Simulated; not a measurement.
Consider Ta2O5 (space group Pmmm, No. 47; a = 3.6700 Å, b = 3.8590 Å, c = 6.4332 Å; a cell from a computed database, its experimental status unchecked).

The change: hydrostatic tension (pressure −1 GPa).

Levels (PAW): PBEsol (420 eV, spin-orbit coupling left out); PBEsol+SOC (420 eV, spin-orbit coupling included).

The geometry is relaxed with PBEsol.

* **PBEsol band gap**: 0.32 eV
* **PBEsol pressure**: -1.00 GPa
* **PBEsol gap character**: indirect, R → X

Problem. How does going to PBEsol+SOC change the band gap, pressure and gap character, and what electron masses does PBEsol+SOC give?

Solution. The band gap drops by 0.09 eV to 0.23 eV; the pressure drops by 0.30 GPa, from -1.00 GPa to -1.30 GPa; the gap character remains indirect, R → X; the electron mass with PBEsol+SOC is 0.96 mₑ along a, 0.33 mₑ along b, 3.0 mₑ along c (at X).

Single points use the geometry relaxed with PBEsol. The spin-orbit shifts are approximate. Spin-orbit coupling, missing from the scalar runs, can matter with Ta. Load acts through the strain it causes; cell and atoms are relaxed under it. Masses are band curvatures over ±0.01 Å⁻¹ around the edge. Stability against distortions was not tested. The small gap is that of this small, high-symmetry cell under PBEsol and shouldn't be taken for that of real Ta2O5, a wide-gap insulator.
